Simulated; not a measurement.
Response to strain in GaN

Base system: GaN in the wurtzite structure (space group P6_3mc, No. 186; a = 3.2184 Å, c = 5.2432 Å).

Strains are applied to the cell and any free atomic positions relax.

Computed with DFT with PBE, PAW potentials and a 420 eV plane-wave cutoff, spin-orbit coupling left out.

Candidates:
(a) isotropic strain −1.20 %
(b) isotropic strain −3.00 %
(c) isotropic strain −0.60 %

Notes on the quantities. energy relative to the base: free energy F.

Question: Order them by energy relative to the base, highest first.

Answer: (b) isotropic strain −3.00 % (+57 meV/atom), (a) isotropic strain −1.20 % (+8.6 meV/atom), (c) isotropic strain −0.60 % (+2.1 meV/atom)

No phonon test of stability was made.
